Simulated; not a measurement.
```xyz
48
Lattice="6.5312 0.0000 0.0000 0.0000 3.2656 0.0000 0.0000 0.0000 27.2864" Properties=species:S:1:pos:R:3 pbc="T T T"
Zn     0.0000     0.0000    27.3209
Ga     3.2656     0.0000     0.0951
N      1.6674     0.0000     1.1283
N      4.8638     0.0000     1.1283
Ga     1.6399     1.6328     2.2412
Ga     4.8913     1.6328     2.2412
N      0.0000     1.6328     3.3479
N      3.2656     1.6328     3.3812
Ga     0.0000     0.0000     4.4731
Ga     3.2656     0.0000     4.4873
N      1.6261     0.0000     5.6011
N      4.9051     0.0000     5.6011
Ga     1.6288     1.6328     6.7176
Ga     4.9025     1.6328     6.7176
N      0.0000     1.6328     7.8470
N      3.2656     1.6328     7.8294
Ga     0.0000     0.0000     8.9639
Ga     3.2656     0.0000     8.9467
N      1.6470     0.0000    10.0750
N      4.8842     0.0000    10.0750
Ga     1.6051     1.6328    11.1940
Ga     4.9261     1.6328    11.1940
N      0.0000     1.6328    12.2824
N      3.2656     1.6328    12.3496
Zn     0.0000     0.0000    13.3516
Ga     3.2656     0.0000    13.4095
O      1.7274     0.0000    14.5840
O      4.8039     0.0000    14.5840
Zn     1.6538     1.6328    15.7466
Zn     4.8774     1.6328    15.7466
O      0.0000     1.6328    16.8569
O      3.2656     1.6328    16.9263
Zn     0.0000     0.0000    18.0357
Zn     3.2656     0.0000    18.0763
O      1.6167     0.0000    19.2045
O      4.9145     0.0000    19.2045
Zn     1.6200     1.6328    20.3643
Zn     4.9112     1.6328    20.3643
O      0.0000     1.6328    21.5371
O      3.2656     1.6328    21.4960
Zn     0.0000     0.0000    22.6958
Zn     3.2656     0.0000    22.6500
O      1.6577     0.0000    23.8293
O      4.8735     0.0000    23.8293
Zn     1.6074     1.6328    24.9805
Zn     4.9238     1.6328    24.9805
O      0.0000     1.6328    26.0863
O      3.2656     1.6328    26.2140
```

Calculation: PBE (plane waves to 420 eV, PAW). Scalar-relativistic, without spin–orbit coupling; PBE gaps are too small against experiment. Its k-point mesh 4×7×1, Fermi–Dirac width 0.01 eV.

Q: This cell holds two materials in layers. Name them, and give its gap.

A: A (001) superlattice of 6 double layers of GaN and 6 of ZnO (both in the zinc blende type), in-plane lattice that of ZnO; at each interface one plane holds the two cations half and half, in a 2x1 pattern; the cell holds Zn12Ga12N12O12 (GaN and ZnO held in this type, which need not be the stable form).
```
Quantity                                                                                                                  Result
----------------------------------------------------------------------  --------------------------------------------------------
strain of bulk GaN held on this lattice, in plane and along the normal                                     +1.53 %, then -1.61 %
PBE gap of the superlattice over the mesh and listed points off it      under 0.05 eV, a closing that PBE's small gaps can cause
slope of the mean potential energy in GaN                                                                         -0.8 MV/cm × e
slope of the mean potential energy in ZnO                                                                         +1.1 MV/cm × e
```
